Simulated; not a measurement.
```yaml
crystal:
  lattice:
    - [4.19629, 0.00000, 0.00000]
    - [-2.09815, 3.63410, 0.00000]
    - [0.00000, 0.00000, 36.43737]
  atoms:
    - { symbol: Zn, position: [0.33333, 0.66667, 0.99780] }
    - { symbol: S, position: [0.33333, 0.66667, 0.06251] }
    - { symbol: Zn, position: [0.66667, 0.33333, 0.08004] }
    - { symbol: S, position: [0.66667, 0.33333, 0.14483] }
    - { symbol: Zn, position: [0.33333, 0.66667, 0.16244] }
    - { symbol: S, position: [0.33333, 0.66667, 0.22722] }
    - { symbol: Zn, position: [0.66667, 0.33333, 0.24483] }
    - { symbol: S, position: [0.66667, 0.33333, 0.30962] }
    - { symbol: Zn, position: [0.33333, 0.66667, 0.32724] }
    - { symbol: S, position: [0.33333, 0.66667, 0.39202] }
    - { symbol: Zn, position: [0.66667, 0.33333, 0.40964] }
    - { symbol: S, position: [0.66667, 0.33333, 0.47443] }
    - { symbol: Zn, position: [0.33333, 0.66667, 0.49205] }
    - { symbol: S, position: [0.33333, 0.66667, 0.55683] }
    - { symbol: Zn, position: [0.66667, 0.33333, 0.57446] }
    - { symbol: S, position: [0.66667, 0.33333, 0.63924] }
    - { symbol: Zn, position: [0.33333, 0.66667, 0.65686] }
    - { symbol: S, position: [0.33333, 0.66667, 0.72164] }
    - { symbol: Zn, position: [0.66667, 0.33333, 0.73927] }
    - { symbol: S, position: [0.66667, 0.33333, 0.80404] }
    - { symbol: Zn, position: [0.33333, 0.66667, 0.82145] }
    - { symbol: S, position: [0.33333, 0.66667, 0.88611] }
    - { symbol: Cd, position: [0.66667, 0.33333, 0.90945] }
    - { symbol: S, position: [0.66667, 0.33333, 0.97997] }
```

The numbers are results of PBE (plane waves to 420 eV, PAW), not measurements. No spin–orbit coupling; PBE gaps are too small against experiment. Its k-point mesh 9×9×1, Fermi–Dirac width 0.01 eV.

Question: This cell holds two materials in layers. Name them, and give its gap.

Answer: A (0001) superlattice of 11 layers of ZnS and 1 of CdS (both in the wurtzite type), in-plane lattice that of CdS; the cell holds Zn11S12Cd1 (ZnS held in this type, which need not be the stable form).
strain of bulk ZnS held on this lattice, in plane and along the normal: +9.14 %, then -4.74 %
PBE gap of the superlattice over the mesh and listed points off it: 1.38 eV
